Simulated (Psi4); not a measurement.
Psi4 1.11, WB97X/def2-svp: In(H)(OH)2(HOMe) (CO.[OH][InH][OH]), 12 atoms. The geometry is a generated start, not checked to be a minimum at this level.

```
Quantity                                             Result
--------------------------  -------------------------------
task                                                 energy
method                                                wb97x
basis                                              def2-svp
memory                                                 3 GB
maxiter                                                 100
keys of the molecule block                      symmetry c1
scf_type                                       df (default)
e_convergence                               1e-06 (default)
d_convergence                               1e-06 (default)
dft_radial_points                              75 (default)
dft_spherical_points                          302 (default)
effective core potentials   those of the basis set, past Kr
basis functions                                         117
grid points                                          258374
```

```xyz
12

In     0.5598    -0.9096     1.0085
H      1.4428    -2.3140     0.8376
O      1.3323     0.7866     1.6494
H      1.5476     0.8655     2.5756
O     -1.3947    -0.8508     1.1075
H     -1.8386    -1.6242     1.4455
C     -0.5555     0.6181    -1.6743
O      0.6475     0.3269    -0.9746
H     -1.3929     0.7538    -0.9853
H     -0.7638    -0.2364    -2.3188
H     -0.4222     1.5136    -2.2876
H      0.8377     1.0706    -0.3835
```

With the defaults (diis = true, scf_initial_accelerator = adiis, damping_percentage = 0, diis_max_vecs = 10, guess = auto, which took SAD, diis_start = 1) it converges in 10 SCF iterations. One run each on 2 threads, with these changes:
- guess = gwh
- damping_percentage = 20
- diis = false, scf_initial_accelerator = none, damping_percentage = 60
- diis_max_vecs = 6
- scf_initial_accelerator = ediis
- diis_max_vecs = 20
- guess = sadno
- guess = sap
- diis_start = 4

Task: Which of these changes keep the SCF from converging, or lead it to another solution?

Result: No convergence: diis = false, scf_initial_accelerator = none, damping_percentage = 60 (the run ends without SCF convergence in 100 iterations). The rest reach the solution of the defaults.

| setting | SCF iterations | end |
|---|---|---|
| the defaults | 10 | same solution |
| diis_max_vecs = 6 | 10 | same solution |
| scf_initial_accelerator = ediis | 10 | same solution |
| guess = gwh | 10 | same solution |
| diis_max_vecs = 20 | 10 | same solution |
| guess = sadno | 10 | same solution |
| diis_start = 4 | 13 | same solution |
| guess = sap | 14 | same solution |
| damping_percentage = 20 | 18 | same solution |
| diis = false, scf_initial_accelerator = none, damping_percentage = 60 | 100 | no convergence |
